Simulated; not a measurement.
## A short convergence ladder for RuSi (P2_13, 8 atoms in the cell)

```xyz
8
Lattice="4.6859 0.0000 0.0000 0.0000 4.6859 0.0000 0.0000 0.0000 4.6859" Properties=species:S:1:pos:R:3 pbc="T T T"
Si     0.7591     1.5838     3.1021
Si     3.1021     0.7591     1.5838
Si     3.9268     3.9268     3.9268
Si     1.5838     3.1021     0.7591
Ru     4.0861     2.9427     1.7432
Ru     1.7432     4.0861     2.9427
Ru     0.5998     0.5998     0.5998
Ru     2.9427     1.7432     4.0861
```

Base method: LDA (PW92), default PAW files made with PBE (plane waves).

Base settings: basis.ecutwfc = 420 eV; kpoints.mp_grid.grid = 5 5 5; hamiltonian.xc = lda; hamiltonian.pseudopotentials = {kind: paw} (the program's default PAW files); scf.occupations.method = fermi_dirac; scf.occupations.width = 0.01 eV.

**The force threshold of a relaxation**

On RuSi (R3, 8 atoms in the cell): one atom moved by 0.15 angstrom.

In this ladder: relax = atoms.

The mesh stays at the base's, so the ladder's end is converged at best in this setting alone.

Only quantities that move along the ladder and can be compared are tabulated.

| relax.f_tol | largest force left (eV/Å) | relaxation steps |
|---|---|---|
| 0.2 eV/Å | 0.0475 | 3 |
| 0.05 eV/Å | 0.0448 | 4 |
| 0.02 eV/Å | 0.0032 | 5 |
| 0.001 eV/Å | 0.0005 | 6 |

Coarsest relax.f_tol that holds the largest force left within 0.02 eV/Å of the last step, with all finer ones: 0.02 eV/Å; the step before is off by 0.044 eV/Å.

On the base run: the starting cell has typed, rounded lattice constants, without a prior relaxation at this level. Its lattice was rescaled by up to half a per cent. Spin polarisation is off.

Keys are those of the program.
